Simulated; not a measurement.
The parent structure is MgTe in the zinc blende structure (space group F-43m, No. 216; a = 6.5094 Å). Axes: x, y, z lie along the cube axes.

Computed with PBE, PAW, 420 eV (spin-orbit coupling left out).

Strains are applied to the cell and any free atomic positions relax; under biaxial strain the out-of-plane vector relaxes too.

One change was made to it. Results:

```csv
quantity,base,after
"valence-band top at Γ (three highest levels, from the VBM)","0.00, 0.00, 0.00 eV","0.00, 0.00, -0.24 eV"
shortest interatomic distance,2.819 Å,2.790 Å
```

Task: What was done to the base?
A. biaxial strain −1.25 %, plane normal [111], relaxed out of plane
B. biaxial strain +2.50 %, plane normal [111], relaxed out of plane
C. biaxial strain +1.25 %, plane normal [111], relaxed out of plane
D. biaxial strain −2.08 %, plane normal [111], relaxed out of plane

Result: D, biaxial strain −2.08 %, plane normal [111], relaxed out of plane. For comparison, the valence-band top at Γ in the other runs: biaxial strain +1.25 %, plane normal [111], relaxed out of plane gives 0.00, -0.12, -0.12 eV; biaxial strain +2.50 %, plane normal [111], relaxed out of plane gives 0.00, -0.22, -0.22 eV; biaxial strain −1.25 %, plane normal [111], relaxed out of plane gives 0.00, 0.00, -0.14 eV.

Spin-orbit coupling, missing from the scalar runs, can matter with Te. The levels and masses belong to the bands next to the band gap. No phonon test of stability was made.
